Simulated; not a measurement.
InAs: biaxial strain +2.08 %, plane normal [111], relaxed out of plane

Take InAs in the zinc blende structure (space group F-43m, No. 216; a = 6.087 Å) as the base. Axes: x, y, z lie along the cube axes.

It is then changed as follows: biaxial strain +2.08 %, plane normal [111], relaxed out of plane (Cartesian); in-plane vectors clamped, the third vector and the atoms free.

All numbers come from PBEsol (PAW; 420 eV plane waves; spin-orbit coupling left out). k-mesh 9×9×9 (Γ-centred); smearing 0.05 eV (Fermi–Dirac).

```csv
quantity,base,changed,shift
volume per atom,28.20 Å³,29.01 Å³,+0.81 Å³
space group,F-43m (No. 216),R3m (No. 160),–
shortest interatomic distance,2.636 Å,2.641 Å,+0.005 Å
energy relative to the base (free energy F),0 meV/atom,+8.4 meV/atom,+8.4 meV/atom
band gap,zero,zero,–
"valley order (the lowest conduction-band minima on the path, energy above the VBM, named in the base's zone)",–,Γ 0.04 eV; L along [111] 0.43 eV; L along [1-1-1] 0.76 eV; X along [001] 1.38 eV,–
out-of-plane strain (rough),–,-1.27 %,–
mean in-plane stress (compression positive) (rough),–,-2.2 GPa,–
```

Without a gap, meshes like the base's 9×9×9 leave anisotropic stresses uncertain by several tenths of a GPa, and small strain energies with them. Stability against distortions was not tested. All final runs are without spin polarisation. Gaps under 0.05 eV, about the width of the smearing, are given as zero. The missing gap is a failure of PBEsol here: real InAs is a semiconductor. At Γ the bands are inverted in both cells, with the s-like level, normally the conduction-band minimum, below the p-like valence top. The Γ entry in the valley order is thus a p-like level split off by the strain, not the usual s-like valley.
